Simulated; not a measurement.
A structure of diamond-type Si, (110) cell, strained to Si +2.0% (held in plane at the lattice of Si strained by +2 %) off equilibrium:

```yaml
crystal:
  lattice:
    - [3.94642, 0.00000, 0.00000]
    - [0.00000, 5.57670, 0.00000]
    - [0.00000, 0.00000, 3.81488]
  atoms:
    - { symbol: Si, position: [0.00000, 0.00000, 0.00000] }
    - { symbol: Si, position: [0.50000, 0.25000, 0.00000] }
    - { symbol: Si, position: [0.50000, 0.50000, 0.50000] }
    - { symbol: Si, position: [0.00000, 0.75000, 0.50000] }
```

These are PBE (plane waves to 420 eV, PAW) values and carry that method's errors. No spin–orbit coupling. Its k-point mesh 8×6×8, Fermi–Dirac width 0.01 eV.

Question: What forces act on the atoms (eV/Å, in the order given), and what is the pressure?

Answer: 
```tsv
atom	Fx	Fy	Fz
Si1	0.000	0.268	0.000
Si2	0.000	-0.268	0.000
Si3	0.000	0.268	0.000
Si4	0.000	-0.268	0.000
```

Pressure: -2.05 GPa.
